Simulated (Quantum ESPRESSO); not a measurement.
Quantum ESPRESSO 7.5, DFT, PBE, plane waves, SSSP 1.1.2 efficiency PBE: Al(100) slab of 7 layers, 1x1 (Al7), unrelaxed, 7 atoms. Basis and mesh were picked for this test and aren't claimed converged.

| Property | Value |
|---|---|
| cell | 2.86, 2.86, 24.15 Å; 90, 90, 90° |
| task | scf |
| k mesh | 12×12×1 |
| ecutwfc | 45 Ry |
| ecutrho | 360 Ry |
| occupations | smearing |
| smearing | mv |
| degauss | 0.02 Ry |
| conv_thr | 7e-09 Ry |
| tprnfor | true |
| tstress | false |
| k-point pools (-nk) | 8 |
| diagonalization | david (default) |
| k-points computed | 28 |
| bands | 15 |
| electrons | 21 |
| G-vectors of the density | 154359 |
| FFT grid | 36×36×288 |
| symmetry operations | 16 |

One run each.

All on 8 ranks. Base settings, kept where nothing else is said: mixing_mode = plain (default), mixing_beta = 0.7 (default), mixing_ndim = 8 (default). The settings tried:
- mixing_mode = TF, mixing_beta = 0.4
- mixing_beta = 0.4
- mixing_mode = TF, mixing_beta = 0.2
- mixing_beta = 1
- mixing_mode = TF, mixing_beta = 1
- mixing_mode = local-TF, mixing_beta = 0.4
- mixing_beta = 0.1
- mixing_mode = local-TF, mixing_beta = 0.2
- mixing_mode = local-TF, mixing_beta = 0.1
- the base settings
- mixing_ndim = 4
- mixing_ndim = 2
- mixing_mode = TF, mixing_beta = 0.1
- mixing_ndim = 16
- mixing_mode = local-TF
- mixing_mode = TF
- mixing_beta = 0.2

Which settings need the fewest SCF iterations, which the most, and do any fail to converge?

Fewest SCF iterations, with those close behind: mixing_beta = 0.4 (13); mixing_mode = local-TF (13); the base settings (15); mixing_mode = TF, mixing_beta = 1 (15); mixing_ndim = 4 (15); mixing_ndim = 16 (16). Most among those that reach the base run's result: mixing_ndim = 2 (83). All converged.

```
setting                                    SCF iterations        end
-----------------------------------------  --------------  ---------
mixing_beta = 0.4                                      13  converged
mixing_mode = local-TF                                 13  converged
the base settings                                      15  converged
mixing_mode = TF, mixing_beta = 1                      15  converged
mixing_ndim = 4                                        15  converged
mixing_ndim = 16                                       16  converged
mixing_beta = 1                                        17  converged
mixing_mode = local-TF, mixing_beta = 0.2              17  converged
mixing_mode = local-TF, mixing_beta = 0.4              18  converged
mixing_mode = TF                                       20  converged
mixing_beta = 0.2                                      21  converged
mixing_beta = 0.1                                      24  converged
mixing_mode = TF, mixing_beta = 0.4                    24  converged
mixing_mode = TF, mixing_beta = 0.2                    27  converged
mixing_mode = local-TF, mixing_beta = 0.1              30  converged
mixing_mode = TF, mixing_beta = 0.1                    44  converged
mixing_ndim = 2                                        83  converged
```
